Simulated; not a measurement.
Consider a 16-atom supercell of La (space group P6_3/mmc, No. 194; a = 3.661 Å, c = 11.718 Å) at its relaxed geometry.

Method: PBEsol, PAW, cutoff 420 eV, no spin-orbit coupling.

For the base:

The pressure is 0.0 GPa and the mean distance from the defect site to its nearest host atoms is 3.61 Å.

Modification: a neutral Y on a La site, atoms relaxed at fixed cell, starting from a slightly rattled geometry.

Tabulated Pauling electronegativity and covalent radius: La 1.10, 2.07 Å; Y 1.22, 1.90 Å.

Question: How does this affect the largest displacement of a host atom from its site in the perfect cell?

Answer: The largest displacement of a host atom from its site in the perfect cell comes out as 0.01 Å.

Question: Predict the new pressure.

Answer: The pressure stays essentially unchanged (0.0 GPa against -0.1 GPa).

Question: Estimate the effect on the mean distance from the defect site to its nearest host atoms.

Answer: The mean distance from the defect site to its nearest host atoms hardly moves (3.61 Å against 3.62 Å).

In so small a cell the defect repeats every few ångströms: this is an ordered compound, not a dilute defect. The final runs are not spin-polarised. The defect cell is not spin-polarised.
